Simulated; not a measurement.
The parent structure is TaSe2 in the rutile structure (space group P4_2/mnm, No. 136; a hypothetical phase, not in the database extracts checked).

```
CELL_PARAMETERS angstrom
      6.29568     0.00000     0.00000
      0.00000     6.29568     0.00000
      0.00000     0.00000     3.42328
ATOMIC_POSITIONS crystal
  Ta 0.50000 0.50000 0.50000
  Ta 0.00000 0.00000 0.00000
  Se 0.79151 0.79151 0.50000
  Se 0.29151 0.70849 0.00000
  Se 0.70849 0.29151 0.00000
  Se 0.20849 0.20849 0.50000
```

All numbers come from PBEsol, PAW, 420 eV (without spin-orbit coupling).

One change was made to it. Results:

The density shrinks by 0.06 g/cm³, from 8.29 g/cm³ to 8.23 g/cm³; the c/a ratio falls by 0.140 to 0.404.

**Question.** What was done to the base?
A. Se → Ge
B. Se → S
C. Se → Br

**Answer.** A, Se → Ge. For comparison, the density in the other runs: Se → S gives 6.90 g/cm³; Se → Br gives 8.13 g/cm³.

No phonon test of stability was made. As relaxed here, TaGe2, TaS2 and TaBr2 are hypothetical phases, not in the database extracts checked. No Hubbard U is applied, and correlation can decide whether such a compound is a metal. All final runs are without spin polarisation. TaGe2 changed shape or symmetry markedly on relaxing and may have left the parent's structure type.
